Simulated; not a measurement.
MoSi (P-6m2, No. 187; start mp-972845) was calculated with PBEsol (plane waves, PAW).

Output (set-up and result lines):

```
Relaxation: its limit of steps is 80 (relax.max_steps)
Crystal: 2 atoms, lattice volume = 28.494 Å³
Basis set: ecut = 520 eV, 781 PW (Γ), exchange–correlation on 48×48×54 points (8 copies of the dense FFT grid, shifted against one another)
Bands: 13, of which v1, the nominal top of the filled ones, is band 9 counted from 1 (8 counted from 0)
Symmetry: 12 space group operations
Space group: P-6m2 (ITA 187), of the structure as read, at distance tolerance 3.1e-5 Å
k-points: 549 of 9216 (time reversal used)
Functional: x = pbesol(κ = 0.804, μ = 0.12345679012345678), c = pbesol(β = 0.046)
SCF iter   1: F=—  HF=-5519.660019 eV  |F-HF|=—  |Δ(HF+E_count)|=         —  Δρ=8.61e-3  dr2=1.65e-2
SCF iter   2: F=—  HF=-5519.657638 eV  |F-HF|=—  |Δ(HF+E_count)|=   2.38e-3  Δρ=4.99e-3  dr2=5.99e-3
  ...
SCF 1 converged in 6 iterations: F = -5519.656421 eV  dr2 = 2.87e-10
Crystal: 2 atoms, lattice volume = 28.494 Å³
Initial density: handed on by an earlier stage of this run
SCF 2 converged in 6 iterations: F = -5519.656876 eV  dr2 = 5.45e-12
Crystal: 2 atoms, lattice volume = 28.494 Å³
SCF iter   7: F=-5519.656877 eV  HF=-5519.656877 eV  |F-HF|=0.00e0  |Δ(HF+E_count)|=  9.09e-13  Δρ=1.02e-9  dr2=1.07e-16
SCF iter   8: F=-5519.656877 eV  HF=-5519.656877 eV  |F-HF|=2.73e-12  |Δ(HF+E_count)|=    0.00e0  Δρ=2.90e-10  dr2=6.40e-18
SCF 3 converged in 8 iterations: F = -5519.656877 eV  dr2 = 6.40e-18
SCF converged after 8 iterations
Free energy (F): -5519.656877 eV
Internal energy: -5519.650446 eV  (E = F + TS)
E sigma→0 (E₀):  -5519.653661 eV
Fermi energy:    16.238218 eV
--- Stress (GPa, compression-positive) ---
        4.363308       0.000000       0.000000
        0.000000       4.363308      -0.000000
        0.000000      -0.000000       4.340094
  P = ⅓ Tr σ = 4.3556 GPa (43.556 kbar)
```

Write an input file that produces this run.

One answer among several that fit: 
Input:
```yaml
crystal:
  lattice:
    - [3.0773854537, 0.0, 0.0]
    - [-1.5386927269, 2.6650939802, 0.0]
    - [0.0, 0.0, 3.4742059338]
  atoms:
    - { symbol: Si, position: [0.0, 0.0, 0.0] }
    - { symbol: Mo, position: [0.3333333333, 0.6666666667, 0.5] }
basis:
  ecutwfc: 520
  ecutrho_ratio: 4
  xc_grid: 2
kpoints:
  mp_grid: { grid: [24, 24, 16] }
hamiltonian:
  xc: pbesol
  dispersion: none
  pseudopotentials: { kind: paw }
scf:
  occupations: { method: fermi_dirac, width: 0.05 }
output:
  forces: true
  stress: true
  eigenvalues: true
relax:
  f_tol: 0.004
  escape_saddle: false
  max_steps: 80
  cell: { stress_tol: 0.02, fix: [volume] }
```

The cell is one volume of an energy–volume scan, off the minimum.

The PAW data were made under PBE.

Note: the run has no spin polarisation, so it can have missed a magnetic state. Note: the relaxation could not lower the start's symmetry, so the cell can be a saddle point above a distorted one.

The result took roughly 70 core-seconds.

A start named mp-… is a Materials Project structure, which can be a computed phase never made.

The program is an electronic-structure code.
